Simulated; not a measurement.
Structures of equal composition on the (110) surface of bcc Nb: a layer of Mn in place of the second plane; a layer of Mn in place of the third plane. The slabs share one bottom face, and each structure is named by its start. These are constructed structures in small cells; real faces may alloy, dewet or reconstruct in larger ones, and not all known structures of the face are among them. Slabs of about 12 Å with all that they carry, Fermi-Dirac smearing of 0.1 eV. Bottom of the slabs: a bare face, its two planes held. Relaxed from the named starts with such symmetry as they have, on meshes of like density; energies extrapolated to zero smearing; no spin-orbit coupling, no U. Spin-polarised runs, if any, are marked in brackets, and their order is one that fits the cell; the others ran without spin.

These are PBE (plane waves to 420 eV, PAW) values and carry that method's errors.

Q: Order them by energy per 1x1 cell (lowest first) at the level PBE.

A: a layer of Mn in place of the third plane (0.000 eV [spin, 0.5 μB a cell]), a layer of Mn in place of the second plane (0.089 eV [spin, 0.6 μB a cell])
